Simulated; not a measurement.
The parent structure is Gd in the hcp (Mg type) structure (space group P6_3/mmc, No. 194; a = 3.639 Å, c = 5.909 Å; ferromagnetic).

All numbers come from r2SCAN (plane waves to 500 eV, PAW, no spin-orbit coupling), earlier PAW set.

For the base:

Lattice parameter a: 6.877 bohr

Perturbation: Mg takes the place of Gd on all its sites, then cell and atoms are relaxed.

Tabulated Pauling electronegativity and covalent radius: Gd 1.20, 1.96 Å; Mg 1.31, 1.41 Å.

What does the calculation give for the lattice parameter a after the change?

The lattice parameter a shrinks by 0.878 bohr (6.877 bohr → 5.999 bohr).

The magnetic state is the one reached from the starting moments; the real material's order can differ, and small cells can't hold many antiferromagnetic ones. The state of the 4f shell was not checked for lower solutions. Stability against distortions was not tested.

The program is a code for electronic structure.
